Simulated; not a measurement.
Structure of amorphous Si₂₄C₄₀ (periodic cell): The frame is taken from the quench, at a set temperature of 300 K (mean kinetic temperature of the stretch 383 K), run with the CHGNet potential and a short-range wall. The volume is set by the preparation, not predicted. It is a model cell: composition and starting density were chosen by hand, and all elements were melted together. Levels lie close to the Fermi energy in this frame, and no moments were tried. The stretch lasted under a few ps.

```
CELL_PARAMETERS angstrom
      8.85182     0.00000     0.00000
      0.00000     8.85182     0.00000
      0.00000     0.00000     8.85182
ATOMIC_POSITIONS crystal
  Si 0.73120 0.27804 0.71200
  Si 0.87348 0.59043 0.24283
  Si 0.23138 0.52459 0.87072
  Si 0.96785 0.48049 0.85356
  Si 0.50551 0.26320 0.41096
  Si 0.29923 0.63643 0.33410
  Si 0.27324 0.25723 0.99684
  Si 0.43233 0.92241 0.34408
  Si 0.15929 0.84531 0.88008
  Si 0.83874 0.45014 0.47321
  Si 0.75334 0.96682 0.93101
  Si 0.06496 0.28824 0.57419
  Si 0.05200 0.43873 0.12953
  Si 0.64882 0.70948 0.16343
  Si 0.44132 0.84265 0.85692
  Si 0.58192 0.72023 0.54260
  Si 0.37140 0.27053 0.67960
  Si 0.20186 0.99947 0.50079
  Si 0.66658 0.42410 0.26511
  Si 0.79240 0.27091 0.10215
  Si 0.05158 0.07419 0.78392
  Si 0.27749 0.71144 0.59876
  Si 0.81970 0.92154 0.42758
  Si 0.55145 0.45234 0.92756
  C  0.89708 0.23770 0.47393
  C  0.07953 0.84781 0.28095
  C  0.05813 0.17323 0.97215
  C  0.53333 0.53143 0.13622
  C  0.42293 0.58005 0.50663
  C  0.85396 0.01372 0.74741
  C  0.70178 0.63558 0.70442
  C  0.96754 0.78482 0.39140
  C  0.75784 0.48170 0.66899
  C  0.64786 0.13494 0.00967
  C  0.49581 0.90008 0.65648
  C  0.50698 0.11959 0.11187
  C  0.56289 0.18733 0.61082
  C  0.19670 0.14875 0.65180
  C  0.60330 0.02271 0.64516
  C  0.25981 0.44803 0.10300
  C  0.00693 0.06517 0.10357
  C  0.35698 0.41612 0.50297
  C  0.98379 0.62592 0.04611
  C  0.97889 0.62779 0.45829
  C  0.19279 0.42818 0.47968
  C  0.63791 0.81925 0.34175
  C  0.62926 0.65270 0.84628
  C  0.29016 0.70852 0.80245
  C  0.02777 0.78189 0.02581
  C  0.30909 0.96405 0.95998
  C  0.36818 0.36916 0.85188
  C  0.36516 0.89769 0.53795
  C  0.36315 0.08204 0.03879
  C  0.47031 0.12028 0.26585
  C  0.62469 0.78729 0.95552
  C  0.13656 0.57710 0.46655
  C  0.91478 0.13416 0.20791
  C  0.76161 0.97330 0.62802
  C  0.96077 0.31996 0.98117
  C  0.03130 0.89978 0.12567
  C  0.36689 0.53540 0.17395
  C  0.87563 0.11638 0.36658
  C  0.24290 0.84168 0.28366
  C  0.67268 0.27394 0.92146
```

Method: PBE, scalar-relativistic without spin-orbit coupling (plane waves to 420 eV, PAW). Sampling: one k-point at (1/4, 1/4, 1/4); Fermi-Dirac width 0.05 eV; no spin polarisation. One k-point is coarse where levels lie close to the Fermi energy, as here: forces can move by some tenths of an eV/Å on a denser mesh.

Problem. What static pressure (without the ions' kinetic part) does the frame have on this sampling and cutoff?

Solution. 4.38 GPa

Problem. What forces act on the atoms?

Solution. 
```json
[
 {"atom": "Si1", "Fx": "-0.09", "Fy": "-0.28", "Fz": "0.19"},
 {"atom": "Si2", "Fx": "1.52", "Fy": "1.45", "Fz": "-1.01"},
 {"atom": "Si3", "Fx": "-0.89", "Fy": "-0.69", "Fz": "0.47"},
 {"atom": "Si4", "Fx": "0.23", "Fy": "1.15", "Fz": "-1.03"},
 {"atom": "Si5", "Fx": "0.52", "Fy": "0.37", "Fz": "-0.04"},
 {"atom": "Si6", "Fx": "-0.48", "Fy": "1.28", "Fz": "0.59"},
 {"atom": "Si7", "Fx": "-1.60", "Fy": "0.25", "Fz": "1.03"},
 {"atom": "Si8", "Fx": "0.62", "Fy": "0.77", "Fz": "-1.86"},
 {"atom": "Si9", "Fx": "-1.57", "Fy": "2.19", "Fz": "-0.47"},
 {"atom": "Si10", "Fx": "-0.21", "Fy": "0.56", "Fz": "1.49"},
 {"atom": "Si11", "Fx": "-0.98", "Fy": "-0.52", "Fz": "-0.29"},
 {"atom": "Si12", "Fx": "0.81", "Fy": "1.46", "Fz": "0.21"},
 {"atom": "Si13", "Fx": "0.39", "Fy": "0.79", "Fz": "1.10"},
 {"atom": "Si14", "Fx": "-0.15", "Fy": "0.08", "Fz": "-0.89"},
 {"atom": "Si15", "Fx": "1.73", "Fy": "-0.36", "Fz": "0.25"},
 {"atom": "Si16", "Fx": "0.96", "Fy": "-0.46", "Fz": "0.25"},
 {"atom": "Si17", "Fx": "0.65", "Fy": "-0.54", "Fz": "-2.39"},
 {"atom": "Si18", "Fx": "-2.98", "Fy": "1.07", "Fz": "0.12"},
 {"atom": "Si19", "Fx": "-1.19", "Fy": "-0.87", "Fz": "0.89"},
 {"atom": "Si20", "Fx": "1.01", "Fy": "0.42", "Fz": "-0.24"},
 {"atom": "Si21", "Fx": "0.53", "Fy": "-1.71", "Fz": "0.11"},
 {"atom": "Si22", "Fx": "-0.47", "Fy": "-1.50", "Fz": "-1.21"},
 {"atom": "Si23", "Fx": "-1.58", "Fy": "0.23", "Fz": "0.44"},
 {"atom": "Si24", "Fx": "1.49", "Fy": "0.78", "Fz": "1.04"},
 {"atom": "C25", "Fx": "-2.38", "Fy": "1.13", "Fz": "0.00"},
 {"atom": "C26", "Fx": "0.30", "Fy": "-0.54", "Fz": "0.06"},
 {"atom": "C27", "Fx": "-0.38", "Fy": "0.32", "Fz": "0.11"},
 {"atom": "C28", "Fx": "-1.56", "Fy": "-0.28", "Fz": "-0.15"},
 {"atom": "C29", "Fx": "0.07", "Fy": "0.92", "Fz": "-0.38"},
 {"atom": "C30", "Fx": "0.55", "Fy": "1.14", "Fz": "0.68"},
 {"atom": "C31", "Fx": "-0.89", "Fy": "-2.23", "Fz": "-0.56"},
 {"atom": "C32", "Fx": "0.86", "Fy": "-1.20", "Fz": "-1.52"},
 {"atom": "C33", "Fx": "0.50", "Fy": "1.15", "Fz": "-0.20"},
 {"atom": "C34", "Fx": "-1.34", "Fy": "-0.55", "Fz": "1.54"},
 {"atom": "C35", "Fx": "-0.56", "Fy": "-0.50", "Fz": "-1.27"},
 {"atom": "C36", "Fx": "0.52", "Fy": "-0.80", "Fz": "-1.72"},
 {"atom": "C37", "Fx": "-0.44", "Fy": "-1.18", "Fz": "0.68"},
 {"atom": "C38", "Fx": "0.25", "Fy": "0.48", "Fz": "-0.41"},
 {"atom": "C39", "Fx": "0.02", "Fy": "0.17", "Fz": "-1.22"},
 {"atom": "C40", "Fx": "-2.00", "Fy": "-1.38", "Fz": "-0.47"},
 {"atom": "C41", "Fx": "0.62", "Fy": "-1.04", "Fz": "-1.02"},
 {"atom": "C42", "Fx": "0.52", "Fy": "-0.62", "Fz": "1.17"},
 {"atom": "C43", "Fx": "-0.40", "Fy": "0.88", "Fz": "-0.61"},
 {"atom": "C44", "Fx": "0.49", "Fy": "-0.32", "Fz": "-1.54"},
 {"atom": "C45", "Fx": "0.03", "Fy": "-1.10", "Fz": "0.84"},
 {"atom": "C46", "Fx": "-1.79", "Fy": "0.83", "Fz": "1.39"},
 {"atom": "C47", "Fx": "0.83", "Fy": "-1.21", "Fz": "1.09"},
 {"atom": "C48", "Fx": "-0.49", "Fy": "-1.04", "Fz": "0.35"},
 {"atom": "C49", "Fx": "-0.37", "Fy": "-1.62", "Fz": "-1.28"},
 {"atom": "C50", "Fx": "1.26", "Fy": "-0.90", "Fz": "-0.12"},
 {"atom": "C51", "Fx": "0.70", "Fy": "1.14", "Fz": "-0.14"},
 {"atom": "C52", "Fx": "2.47", "Fy": "-0.86", "Fz": "2.44"},
 {"atom": "C53", "Fx": "0.90", "Fy": "0.66", "Fz": "0.22"},
 {"atom": "C54", "Fx": "0.35", "Fy": "-0.77", "Fz": "1.53"},
 {"atom": "C55", "Fx": "0.66", "Fy": "0.17", "Fz": "-0.71"},
 {"atom": "C56", "Fx": "-0.03", "Fy": "1.84", "Fz": "-0.21"},
 {"atom": "C57", "Fx": "-0.08", "Fy": "1.45", "Fz": "2.06"},
 {"atom": "C58", "Fx": "-0.44", "Fy": "0.12", "Fz": "-0.17"},
 {"atom": "C59", "Fx": "1.19", "Fy": "-1.21", "Fz": "0.86"},
 {"atom": "C60", "Fx": "-0.08", "Fy": "2.11", "Fz": "2.45"},
 {"atom": "C61", "Fx": "1.57", "Fy": "-0.26", "Fz": "-0.38"},
 {"atom": "C62", "Fx": "1.36", "Fy": "-0.67", "Fz": "-0.82"},
 {"atom": "C63", "Fx": "0.07", "Fy": "-1.30", "Fz": "0.40"},
 {"atom": "C64", "Fx": "-1.11", "Fy": "1.10", "Fz": "-1.74"}
]
```
(forces in eV/Å)
